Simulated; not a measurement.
```xyz
28
Lattice="4.0776 0.0000 0.0000 0.0000 5.7506 0.0000 0.0000 0.0000 30.3512" Properties=species:S:1:pos:R:3 pbc="T T T"
Cd     0.0000    -0.0377    -0.0061
S      2.0388     1.4686     0.0108
Cd     2.0388     2.8436     2.1604
S      0.0000     4.3525     2.1546
Cd     0.0000    -0.0356     4.3112
S      2.0388     1.4756     4.3137
Cd     2.0388     2.8393     6.4693
S      0.0000     4.3507     6.4672
Cd     0.0000    -0.0365     8.6229
S      2.0388     1.4748     8.6242
Cd     2.0388     2.8388    10.7799
S      0.0000     4.3501    10.7785
Cd     0.0000    -0.0360    12.9334
S      2.0388     1.4754    12.9355
Cd     2.0388     2.8398    15.0915
S      0.0000     4.3510    15.0890
Cd     0.0000    -0.0317    17.2424
S      2.0388     1.4772    17.2481
Cd     2.0388     2.8376    19.4088
S      0.0000     4.3440    19.3920
Hg     0.0000    -0.0618    21.5804
S      2.0388     1.4982    21.5765
Hg     2.0388     2.8120    23.7773
S      0.0000     4.3716    23.7781
Hg     0.0000    -0.0634    25.9767
S      2.0388     1.4963    25.9758
Hg     2.0388     2.8136    28.1736
S      0.0000     4.3735    28.1775
```

The numbers are results of PBE (plane waves to 420 eV, PAW), not measurements. Scalar-relativistic, without spin–orbit coupling; with elements this heavy it can move edges by tenths of an eV. Its k-point mesh 8×6×1, Fermi–Dirac width 0.01 eV.

### Question
This cell holds two materials in layers. Name them, and give its gap.

### Answer
A (110) superlattice of 10 layers of CdS and 4 of HgS (both in the zinc blende type), in-plane lattice that of Ge; the cell holds Cd10S14Hg4 (CdS and HgS held in this type, which need not be the stable form); the substrate's cell, relaxed on its own mesh, departs from cubic by 0.3 %.
```
Property                                                                                         Result
----------------------------------------------------------------------  -------------------------------
strain of bulk CdS held on this lattice, in plane and along the normal  -2.68 and -2.95 %, then +2.86 %
strain of bulk HgS held on this lattice, in plane and along the normal  -3.76 and -4.02 %, then +3.86 %
PBE gap of the superlattice over the mesh and listed points off it                              0.22 eV
```
